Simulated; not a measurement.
The parent structure is TiN in the rock salt structure (space group Fm-3m, No. 225; a = 4.248 Å; relaxed with 0.1 eV smearing). Axes: x, y, z lie along the cube axes.

Level of theory: PBE (PAW; 420 eV plane waves; no SOC).

Before the change:

- Volume per atom = 9.58 Å³

Perturbation: uniaxial stress, 2 GPa compression along x, with the cell and atoms free to relax against it.

Q: Predict the new mean lateral Poisson ratio.

A: The mean lateral Poisson ratio is 0.18.

Q: What does the calculation give for the volume per atom after the change?

A: The volume per atom shrinks by 0.02 Å³, from 9.58 Å³ to 9.56 Å³.

Load acts through the strain it causes; cell and atoms are relaxed under it. Stability under load was not tested beyond the relaxation. The base started in Pnma and relaxed to Fm-3m at this level. The final runs are not spin-polarised. An odd electron count without spin: TiN.
